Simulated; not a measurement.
The starting structures come from a database of crystals and need not be the phases stable at ambient conditions.

## Evanescent states of CaGaGeH (P3m1, not sure to be the ambient phase, 4 atoms a cell, 17.9 Å³ an atom, -3 GPa at this level) along the normal of (001)

These are PBEsol (plane waves, PAW) values and carry that method's errors.

The gap is the functional's own. No spin-orbit coupling. Mid-gap values are interpolated on the energy grid.

Energies count from the valence-band top; κ is the least over a 12×12 mesh across the current.

```json
[
 {"E (eV)": "0.03", "κ (1/Å)": "0.030", "where": "Γ"},
 {"E (eV)": "0.07", "κ (1/Å)": "0.050", "where": "Γ"},
 {"E (eV)": "0.12", "κ (1/Å)": "?", "where": "Γ"},
 {"E (eV)": "0.17", "κ (1/Å)": "?", "where": "Γ"},
 {"E (eV)": "0.23", "κ (1/Å)": "?", "where": "Γ"},
 {"E (eV)": "0.28", "κ (1/Å)": "?", "where": "Γ"},
 {"E (eV)": "0.33", "κ (1/Å)": "0.076", "where": "off Γ"},
 {"E (eV)": "0.38", "κ (1/Å)": "0.012", "where": "off Γ"}
]
```

Task: Some entries are withheld; supply them.

Result: 
- 0.12, κ (1/Å): 0.063
- 0.17, κ (1/Å): 0.071
- 0.23, κ (1/Å): 0.077
- 0.28, κ (1/Å): 0.081
